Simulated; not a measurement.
Starting structure for OH on monolayer 1H MoS2, one in a 1x1 cell, started at the site 'hollow S-S-S'.

Host crystal: monolayer 1H MoS2, with a band gap (PBE, scalar-relativistic without spin-orbit coupling).

```xyz
5
Lattice="3.1847 0.0000 0.0000 -1.5923 2.7580 0.0000 0.0000 0.0000 22.5000" Properties=species:S:1:pos:R:3 pbc="T T T"
Mo     0.0000     1.8387    11.2500
S      1.5923     0.9193    12.8127
S      1.5923     0.9193     9.6873
O      0.0000     0.0000    13.5927
H      0.5500     0.0000    14.3927
```

The numbers are results of PBE (plane waves to 420 eV, PAW), not measurements.

Slab: 5 atoms; k 6x6x1, smearing 0.01 eV, dipole-corrected; 1 atoms held, the rest relaxed; no symmetry held; spin-polarised, no spin-orbit, no U, no dispersion correction. Held atoms (counted from 1): 1.

**Question.** Which atoms move most when this structure relaxes, how far, and what energy is gained?

**Answer.** the energy falls by 3.35 eV. The run ends with a moment of 0.3 μB a cell, a value that depends on the mesh. At the end it is bonded to S. In PBE it is, or lies within 0.03 eV of, the lowest of the starts that converged. Moves over a fifth of the largest (Å, atoms counted from 1):

```json
[
 {"atom": "H5", "Δx": "0.11", "Δy": "-1.54", "Δz": "0.55"},
 {"atom": "O4", "Δx": "-0.17", "Δy": "-1.21", "Δz": "0.95"}
]
```

Path of the relaxation:

```
step  E − E_final (eV)  largest force component (eV/Å)
----  ----------------  ------------------------------
1                3.349                           4.867
3                1.221                           1.638
5                0.565                           0.953
7                0.304                           0.478
8                0.214                           0.469
10               0.031                           0.208
12               0.004                           0.237
15               0.000                           0.014
```
